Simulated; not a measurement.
Reference: AlN (F-43m), r2SCAN with spin-orbit coupling, rigid bands (plane waves, PAW); axes and stresses refer to this cell.

```
AlN
1.0
    0.00000     2.18887     2.18887
    2.18887     0.00000     2.18887
    2.18887     2.18887     0.00000
Al N
1 1
Direct
  0.00000   0.00000   0.00000
  0.25000   0.25000   0.25000
```

The Seebeck coefficient, p-type 1e19 cm⁻³ is 544 μV/K and the electron conductivity mass is 0.38 mₑ. The hole conductivity mass is 1.44 mₑ.

Task: Change: biaxial stress in (001) of -18 GPa (compression positive). What happens to Seebeck coefficient, p-type 1e19 cm⁻³, electron conductivity mass, hole conductivity mass?

Result: Seebeck coefficient, p-type 1e19 cm⁻³ drops to 291 μV/K; electron conductivity mass rises to 0.42 mₑ; hole conductivity mass drops to 0.77 mₑ.

Task: Change: biaxial stress in (001) of -9 GPa (compression positive). What happens to Seebeck coefficient, p-type 1e19 cm⁻³, electron conductivity mass, hole conductivity mass?

Result: Seebeck coefficient, p-type 1e19 cm⁻³ drops to 356 μV/K; electron conductivity mass rises to 0.40 mₑ; hole conductivity mass decreases to 1.06 mₑ.

Task: Change: biaxial stress in (001) of 13.5 GPa (compression positive). What happens to Seebeck coefficient, p-type 1e19 cm⁻³, electron conductivity mass, hole conductivity mass?

Result: Seebeck coefficient, p-type 1e19 cm⁻³ decreases to 497 μV/K; electron conductivity mass moves little, to 0.38 mₑ; hole conductivity mass drops to 1.03 mₑ.

Task: Change: hydrostatic pressure of -4.5 GPa (compression positive). What happens to Seebeck coefficient, p-type 1e19 cm⁻³, electron conductivity mass, hole conductivity mass?

Result: Seebeck coefficient, p-type 1e19 cm⁻³ moves little, to 542 μV/K; electron conductivity mass moves little, to 0.38 mₑ; hole conductivity mass moves little, to 1.44 mₑ.

Task: Change: hydrostatic pressure of 27 GPa (compression positive). What happens to Seebeck coefficient, p-type 1e19 cm⁻³, electron conductivity mass, hole conductivity mass?

Result: Seebeck coefficient, p-type 1e19 cm⁻³ moves little, to 553 μV/K; electron conductivity mass moves little, to 0.37 mₑ; hole conductivity mass moves little, to 1.41 mₑ.

Task: Change: uniaxial stress along [001] of 4.5 GPa (compression positive). What happens to Seebeck coefficient, p-type 1e19 cm⁻³, electron conductivity mass, hole conductivity mass?

Result: Seebeck coefficient, p-type 1e19 cm⁻³ falls to 464 μV/K; electron conductivity mass moves little, to 0.39 mₑ; hole conductivity mass falls to 1.33 mₑ.

Masses are for dilute carriers at 300 K, harmonic means over directions unless an axis is named. Seebeck coefficients are for the stated density at 300 K, with one relaxation time for all states and whether or not that doping can be reached. Stresses and pressures are the targets of the relaxation.  The structure type is held under load, also where the real crystal would transform.

AlN (F-43m) is not the form stable at room temperature and pressure; it is a metastable, high-pressure, high- or low-temperature or hypothetical form.
